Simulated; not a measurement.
The parent structure is TiGe2 (space group Fddd, No. 70; a = 4.9942 Å, b = 8.5242 Å, c = 8.7310 Å).

Structures relaxed with plane-wave PAW DFT at the PBEsol level (unnamed code 420 eV), spin-orbit coupling left out, earlier PAW set.

Base:

Simulated powder pattern, Co Kα, λ = 1.79026 Å (kinematic, ideal powder, no thermal factors, no anomalous dispersion; the 8 strongest lines at most, above 2 %, up to 2θ = 90°):

```
2θ (°)  I/Imax (%)    hkl
------  ----------  -----
44.25          100  (131)
48.42           39  (004)
48.78           75  (202)
56.77           48  (133)
77.78           19  (135)
78.33           19  (331)
82.99           16  (062)
88.05           14  (333)
```

Perturbation: Hg takes the place of Ge on all its sites, then cell and atoms are relaxed.

Question: Predict the new powder pattern.

Answer: 
Simulated powder pattern, Co Kα, λ = 1.79026 Å (kinematic, ideal powder, no thermal factors, no anomalous dispersion; the 8 strongest lines at most, above 2 %, up to 2θ = 90°):

```json
[
 {"2θ (°)": "25.55", "I/Imax (%)": "41", "hkl": "(111)"},
 {"2θ (°)": "31.22", "I/Imax (%)": "29", "hkl": "(022)"},
 {"2θ (°)": "39.67", "I/Imax (%)": "64", "hkl": "(004)"},
 {"2θ (°)": "43.31", "I/Imax (%)": "100", "hkl": "(131)"},
 {"2θ (°)": "45.89", "I/Imax (%)": "85", "hkl": "(202)"},
 {"2θ (°)": "52.23", "I/Imax (%)": "59", "hkl": "(133)"},
 {"2θ (°)": "67.53", "I/Imax (%)": "28", "hkl": "(135)"},
 {"2θ (°)": "76.38", "I/Imax (%)": "20", "hkl": "(206)"}
]
```

The indices refer to each structure's own conventional cell; one index is shown for lines that coincide.

No phonon test of stability was made. As relaxed here, TiHg2 is a hypothetical phase, not in the database extracts checked. All final runs are without spin polarisation. TiHg2 has a high density of states at the Fermi level and may be magnetic at this level.
